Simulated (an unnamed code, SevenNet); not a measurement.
**Zr2Si (I4/mcm, No. 140, 6 atoms in the cell; start mp-1278): properties by level of theory**

| level (code) | lattice constant a (Å) | c axis length (Å) |
|---|---|---|
| SevenNet-0 | 6.665 | ___ |
| LDA (unnamed code) | 6.496 | 5.242 |
| PBE (unnamed code) | ___ | 5.314 |
| PBEsol (unnamed code) | 6.552 | ___ |
| PBE-D4 (unnamed code) | ___ | ___ |

Question: Some entries are withheld; supply them.

Answer: 
- SevenNet-0, c axis length (Å): 5.276
- PBE (unnamed code), lattice constant a (Å): 6.624
- PBEsol (unnamed code), c axis length (Å): 5.269
- PBE-D4 (unnamed code), lattice constant a (Å): 6.583
- PBE-D4 (unnamed code), c axis length (Å): 5.285

Caveats: the relaxation could not lower the start's symmetry, so the cell can be a saddle point above a distorted one (SevenNet-0, LDA, PBE, PBEsol, PBE-D4). The unnamed code's density-functional and Hartree–Fock values are scalar-relativistic unless marked +SOC, with PAW data made under PBE.

The computed numbers hold no vibrational or temperature effects.

A start named mp-… is a Materials Project structure, which need not be a measured phase.
